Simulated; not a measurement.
Consider KMgF3 in the cubic perovskite structure (space group Pm-3m, No. 221; a = 3.9913 Å).

One thing is altered: an isotropic linear strain of −1.34 %; the atoms relax in the strained cell.

Levels (PAW): PBEsol (420 eV, no spin-orbit coupling); r2SCAN (500 eV, no spin-orbit coupling); HSE06 (420 eV, scalar-relativistic without spin-orbit coupling).

At the geometry relaxed with PBEsol, these levels gave the following band gaps, in shuffled order: (a) 7.42 eV, (b) 9.88 eV, (c) 8.56 eV.

Problem. Match each gap to its level.

Solution. (a) PBEsol; (b) HSE06; (c) r2SCAN.

Single points use the geometry relaxed with PBEsol. The hybrid gap comes from the SCF mesh plus the semilocal run's edge points and a few special points and is an upper bound. Whether these cells are dynamically stable was not tested.
